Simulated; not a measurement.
A structure of GaSe on PtSe2 (PtSe2 octahedral (1T); facing atoms over hollows or bridges; layers strained to one cell) off equilibrium:

```yaml
crystal:
  lattice:
    - [3.70673, 0.00000, 0.00000]
    - [-1.85337, 3.21013, 0.00000]
    - [0.00000, 0.00000, 28.52000]
  atoms:
    - { symbol: Se, position: [0.66667, 0.33333, 0.31557] }
    - { symbol: Pt, position: [0.00000, 0.00000, 0.36150] }
    - { symbol: Se, position: [0.33333, 0.66667, 0.40743] }
    - { symbol: Se, position: [0.00000, 0.00000, 0.51613] }
    - { symbol: Ga, position: [0.66667, 0.33333, 0.55715] }
    - { symbol: Ga, position: [0.66667, 0.33333, 0.64341] }
    - { symbol: Se, position: [0.00000, 0.00000, 0.68443] }
```

Computed with PBE (plane waves to 420 eV, PAW). Spin–orbit coupling is left out. Its k-point mesh 9×9×1, Fermi–Dirac width 0.01 eV. A dipole correction is on.

What forces act on the atoms (eV/Å, in the order given)?


| atom | Fx | Fy | Fz |
|---|---|---|---|
| Se1 | 0.000 | 0.000 | -0.273 |
| Pt2 | 0.000 | 0.000 | 0.000 |
| Se3 | 0.000 | 0.000 | 0.128 |
| Se4 | 0.000 | 0.000 | -0.317 |
| Ga5 | 0.000 | 0.000 | 0.407 |
| Ga6 | 0.000 | 0.000 | -0.374 |
| Se7 | 0.000 | 0.000 | 0.429 |
